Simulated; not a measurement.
An input (PBEsol, no SOC):

Input:
```yaml
crystal:
  lattice:
    - [0, 3.6096369723, 3.6096369723]
    - [3.6096369723, 0, 3.6096369723]
    - [3.6096369723, 3.6096369723, 0]
  atoms:
    - { symbol: Hf, position: [0, 0, 0] }
    - { symbol: Hf, position: [0.25, 0.25, 0.25] }
    - { symbol: V, position: [0.625, 0.625, 0.625] }
    - { symbol: V, position: [0.125, 0.625, 0.625] }
    - { symbol: V, position: [0.625, 0.625, 0.125] }
    - { symbol: V, position: [0.625, 0.125, 0.625] }
basis: { ecutwfc: 420, ecutrho_ratio: 4, xc_grid: 2, fft_grid_basis: typed }
kpoints: { mp_grid: { grid: [11, 11, 11] } }
hamiltonian:
  xc: pbesol
  dispersion: none
  pseudopotentials: { kind: paw }
scf: { occupations: { method: fermi_dirac, width: 0.05 }, convergence: { dr2_threshold: 0.0000000006 } }
output: { forces: true, stress: true }
```

Which symmetry and how many k-points will the program report, and about how many plane waves at Γ?

Space group Fd-3m (ITA 227) with 48 operations, k-points 56 of 1331, and 1837 plane waves at Γ.

No phonon test of stability was made. Starting moments died away, wholly or in part, for the base; another magnetic solution may exist. The final runs are not spin-polarised. The cell is HfV2 in the cubic Laves (MgCu2 type) structure (space group Fd-3m, No. 227).
